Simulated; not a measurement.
# Worked example: self-consistent single point of Mn₃Si (I4mm, 4 atoms in the cell) in the unnamed code

Method of the run: LDA (PW92), default PAW files made with PBE (plane waves; the unnamed code).

Input:

Unnamed-code input:
```yaml
# Mn3Si
crystal:
  lattice:
    - [0.00000000, 2.83038600, 2.83038600]
    - [2.83038600, 0.00000000, 2.83038600]
    - [2.83038600, 2.83038600, 0.00000000]
  atoms:
    - { symbol: Mn, position_ang: [1.41519300, 1.41519300, 1.41519300], spin: 4.0 }
    - { symbol: Mn, position_ang: [4.24557900, 4.24557900, 4.24557900], spin: 4.0 }
    - { symbol: Mn, position_ang: [2.83038600, 2.83038600, 2.88038760], spin: 4.0 }
    - { symbol: Si, position_ang: [0.00000000, 0.00000000, 0.00000000] }
basis:
  ecutwfc: 30.9 Ry
kpoints:
  mp_grid:
    grid: [8, 8, 8]
hamiltonian:
  xc: lda
  pseudopotentials:
    kind: paw
magnetization:
  spin_polarized: true
scf:
  occupations:
    method: gaussian
    width: 0.0073 Ry
output:
  forces: true
  eigenvalues: true
  stress: true
```

Output (repeated stretches shortened):

```
WARN dft: RAYON_NUM_THREADS=1 ignored (pool sized by the plan → 1); use --threads N
Pseudopotentials: kind: paw
Pseudopotential: Mn, paw, valence charge 15
Pseudopotential: Si, paw, valence charge 4
Crystal: 4 atoms, lattice volume = 45.349 Å³
Basis set: ecut = 420.4159175005146 eV, 893 PW (Γ)
Bands: 37, of which v1, the nominal top of the filled ones, is band 25 counted from 1 (24 counted from 0)
Symmetry: 8 space group operations
Space group: I4mm (ITA 107), of the structure as read, at distance tolerance 3.6e-5 Å
Magnetic group: BNS 107.227 (UNI 887), of the structure as read, at distance tolerance 3.6e-5 Å
k-points: 59 of 512 (time reversal used)
PAW frozen core: Mn, regenerated for the run's functional, and the local potential with it
PAW frozen core: Si, regenerated for the run's functional, and the local potential with it
Initial density: superposition of atomic densities (chi_scale 0.1, normalization cell)
Starting moments: Σ|m| = 12 μB on 3 of 4 sites
Initial wavefunctions: pseudopotential atomic-orbital guess
Eigensolver: davidson
Functional: x = slater, c = lda
SCF iter   1: F=—  HF=-12139.705924 eV  |F-HF|=—  |Δ(HF+E_count)|=         —  Δρ=3.64e-1 (↑3.64e-1 ↓2.29e-1)  dr2=7.74e0  dr2_m=3.60e1  M=2.137 μB ∫|m|=2.212 μB  β_m=0.30  ethr=3.10e-3  ⟨swp⟩=5.6  Hψ=15717  notcnv=0
Mixer restart at iter 1: flushing history
all-band conjugate gradients solve this SCF's bands
preconditioner: auto → Kerker (q_TF=auto, 2.764 Å⁻¹)
spin=Collinear: Kerker preconditioning applied to the charge; magnetization (m = ρ↑ − ρ↓) channel mixes plain (no charge-response kernel on spin).
SCF iter   2: F=—  HF=-12132.988133 eV  |F-HF|=—  |Δ(HF+E_count)|=    6.72e0  Δρ=2.05e-1 (↑2.05e-1 ↓1.77e-1)  dr2=6.17e-1  dr2_m=1.51e1  M=2.633 μB ∫|m|=2.709 μB  β_m=0.53  ethr=3.10e-3  ⟨swp⟩=3.3  Hψ=8885  notcnv=0  defer=438
SCF iter   3: F=—  HF=-12133.664462 eV  |F-HF|=—  |Δ(HF+E_count)|=   6.76e-1  Δρ=7.58e-2 (↑7.58e-2 ↓6.38e-2)  dr2=1.43e-1  dr2_m=1.99e0  M=2.043 μB ∫|m|=2.121 μB  β_m=0.63  ethr=1.26e-3  ⟨swp⟩=3.0  Hψ=8178  notcnv=0  defer=438
SCF iter   4: F=—  HF=-12133.789440 eV  |F-HF|=—  |Δ(HF+E_count)|=   1.25e-1  Δρ=4.03e-2 (↑3.21e-2 ↓4.03e-2)  dr2=1.98e-1  dr2_m=5.15e-1  M=1.390 μB ∫|m|=2.826 μB  β_m=0.81  ethr=2.92e-4  ⟨swp⟩=2.1  Hψ=8086  notcnv=0  defer=438
SCF iter   5: F=—  HF=-12133.603808 eV  |F-HF|=—  |Δ(HF+E_count)|=   1.86e-1  Δρ=1.47e-2 (↑1.05e-2 ↓1.47e-2)  dr2=1.58e-2  dr2_m=6.19e-2  M=1.069 μB ∫|m|=3.532 μB  β_m=0.90  ethr=2.92e-4  ⟨swp⟩=2.4  Hψ=6941  notcnv=0  defer=438
SCF iter   6: F=—  HF=-12133.690562 eV  |F-HF|=—  |Δ(HF+E_count)|=   8.68e-2  Δρ=1.64e-2 (↑1.64e-2 ↓1.50e-2)  dr2=1.39e-3  dr2_m=1.02e-1  M=1.113 μB ∫|m|=3.470 μB  β_m=0.90  ethr=3.22e-5  ⟨swp⟩=2.0  Hψ=7613  notcnv=0  defer=438
SCF iter   7: F=—  HF=-12133.690068 eV  |F-HF|=—  |Δ(HF+E_count)|=   4.93e-4  Δρ=1.42e-2 (↑1.17e-2 ↓1.42e-2)  dr2=3.19e-3  dr2_m=6.95e-2  M=1.096 μB ∫|m|=3.513 μB  β_m=0.94  ethr=2.84e-6  ⟨swp⟩=2.0  Hψ=7654  notcnv=0  defer=438
   [... 2 lines left out ...]
SCF iter  10: F=—  HF=-12133.680299 eV  |F-HF|=—  |Δ(HF+E_count)|=   3.12e-5  Δρ=2.32e-4 (↑9.42e-5 ↓2.32e-4)  dr2=1.52e-5  dr2_m=9.93e-6  M=1.061 μB ∫|m|=3.655 μB  β_m=0.96  ethr=3.14e-7  ⟨swp⟩=1.6  Hψ=5065  notcnv=0  defer=438
SCF iter  11: F=—  HF=-12133.680297 eV  |F-HF|=—  |Δ(HF+E_count)|=   2.38e-6  Δρ=1.07e-4 (↑1.07e-4 ↓2.82e-5)  dr2=6.58e-6  dr2_m=7.91e-7  M=1.061 μB ∫|m|=3.660 μB  β_m=0.98  ethr=3.10e-8  ⟨swp⟩=1.6  Hψ=5039  notcnv=0  defer=438
SCF iter  12: F=—  HF=-12133.680297 eV  |F-HF|=—  |Δ(HF+E_count)|=   2.67e-7  Δρ=6.12e-5 (↑6.12e-5 ↓3.41e-5)  dr2=3.58e-6  dr2_m=1.84e-7  M=1.061 μB ∫|m|=3.659 μB  β_m=0.99  ethr=1.34e-8  ⟨swp⟩=2.2  Hψ=5046  notcnv=0  defer=438
SCF iter  13: F=—  HF=-12133.680297 eV  |F-HF|=—  |Δ(HF+E_count)|=   9.98e-8  Δρ=2.62e-5 (↑2.62e-5 ↓5.88e-6)  dr2=2.06e-7  dr2_m=1.03e-7  M=1.061 μB ∫|m|=3.659 μB  β_m=0.99  ethr=7.30e-9  ⟨swp⟩=1.6  Hψ=4681  notcnv=0  defer=438
SCF iter  14: F=—  HF=-12133.680297 eV  |F-HF|=—  |Δ(HF+E_count)|=   1.18e-8  Δρ=2.93e-6 (↑2.93e-6 ↓1.99e-6)  dr2=1.83e-9  dr2_m=2.20e-9  M=1.061 μB ∫|m|=3.659 μB  β_m=1.00  ethr=4.20e-10  ⟨swp⟩=2.1  Hψ=5161  notcnv=0  defer=438
SCF iter  15: F=-12133.680297 eV  HF=-12133.680297 eV  |F-HF|=5.45e-8  |Δ(HF+E_count)|=   2.86e-9  Δρ=6.21e-6 (↑6.21e-6 ↓4.71e-6)  dr2=5.79e-8  dr2_m=6.03e-10  M=1.061 μB ∫|m|=3.659 μB  ethr=3.74e-12  ⟨swp⟩=7.0  Hψ=16340  notcnv=0
SCF 1 converged in 15 iterations: F = -12133.680297 eV  dr2 = 5.79e-8
WARN: the starting moments were not kept: 2 of 3 ended reversed and 1 kept their direction, counting a site from 0.1 μB …
SCF converged after 15 iterations
Magnetization: 1.0606 μB (25.0303 up, 23.9697 down)
Absolute magnetization: 3.6589 μB (∫|ρ↑−ρ↓|, with the PAW one-centre terms)
Spin contamination: 1.0255 ħ² per cell (⟨S²⟩ above its minimum at these occupations)
Per-site moments (μB) at R_I (Å): [(-0.6078458353488073, 0.9993479768313862), (-0.6078458353488078, 0.9993479768313861), (2.1943427584428674, 0.9993479768313861), (0.029959106530044546, 1.0111142986377761)]
Free energy (F): -12133.680297 eV
Harris-Foulkes:  -12133.680297 eV  (|F-HF|=5.45e-8)
Internal energy: -12133.659319 eV  (E = F + TS)
E sigma→0 (E₀):  -12133.669808 eV
Entropy (-TS):   -0.020978 eV (-5.245 meV/atom)
Fermi energy:    17.497127 eV
--- Per-component energies (eV) ---
  E_band       = -539.470451
  E_kinetic    = 971.569454
  E_local      = -5660.092312  (includes V_loc(G=0)·N_el)
  E_nonlocal   = 755.534166
  E_hartree    = 2389.665487
  E_xc         = -400.943938
  E_vxc        = -492.773233  (∫ρ·V_xc dr)
  E_paw        = -4209.195167  (= ΣΔE_a)
  E_vpaw       = -893.036422  (= ΣTr[D̂ρ^β])
  E_aug_tail   = -0.000024  (compensation charges beyond the density's cutoff)
  E_ewald      = -5981.433174
  E_core_change = 1.236190  (= ΣΔE_core)
  E_smearing   = -0.020978  (= −TS)
  E_closure    = 0.000000  (closes the sum)
  Σ components = -12133.680297   (vs F -12133.680297, Δ=0.00e0)
--- Forces (eV/Å), atoms counted from 1 ---
  atom   1  Mn     0.00000000     0.00000000     0.07941518
  atom   2  Mn     0.00000000    -0.00000000     0.07941518
  atom   3  Mn     0.00000000    -0.00000000    -0.22986090
  atom   4  Si     0.00000000     0.00000000     0.07104721
  max |Σ_I F_I| component: 1.67e-5 eV/Å
--- Stress (GPa, compression-positive) ---
      -18.330050       0.000000      -0.000000
        0.000000     -18.330050       0.000000
       -0.000000       0.000000     -18.329983
  P = ⅓ Tr σ = -18.3300 GPa (-183.300 kbar)
  The stress holds the Pulay correction. Without it, at fixed plane waves, as pw.x and ABINIT print it: P = -18.3978 GPa
--- Band table (eV; the first three rows and the last of 118) ---
  k-point 0 ↑: bands = ["-62.1382", "-60.3905", "-60.3624", "-31.2657", "-31.2657", "-31.2648", "-29.5933", "-29.5933", "-29.5914", "-29.4795", "-29.4795", "-29.4790", "6.3725", "13.5643", "13.5799", "13.7513", "13.7513", "13.7772", "14.9320", [...]
  k-point 1 ↑: bands = ["-62.1378", "-60.3897", "-60.3636", "-31.2672", "-31.2669", "-31.2647", "-29.5887", "-29.5886", "-29.5840", "-29.4879", "-29.4831", "-29.4827", "6.5856", "13.3301", "13.3364", "13.4861", "14.1736", "14.1802", "14.8596", [...]
  k-point 2 ↑: bands = ["-62.1367", "-60.3874", "-60.3671", "-31.2697", "-31.2696", "-31.2650", "-29.5762", "-29.5761", "-29.5667", "-29.5079", "-29.4932", "-29.4929", "7.1893", "12.7111", "13.1949", "13.2006", "14.6542", "14.6986", "14.7187", [...]
  k-point 58 ↓: bands = ["-61.0247", "-61.0140", "-59.7445", "-30.2713", "-30.2713", "-30.2392", "-30.1085", "-30.1085", "-30.0993", "-28.9348", "-28.8874", "-28.8874", "9.0140", "11.4363", "13.7885", "13.7889", "14.8813", "14.8813", "15.3921", [...]
```

The run converged in 15 iterations.

The starting cell comes from a database of computed structures (which also holds hypothetical and non-ambient phases and stackings), without a prior relaxation at this level. Its lattice was rescaled by up to half a per cent. One atom was moved a little off its site on purpose. The magnetic order is the one reached from the typed start; others were not searched systematically. The program warned that a starting moment was not kept. With a pressure of about -18 GPa the cell is away from its equilibrium volume at this level. The unnamed code's pressure includes its estimate of the finite-basis (Pulay) stress.

Cost on one core of a shared machine: roughly 40 s.
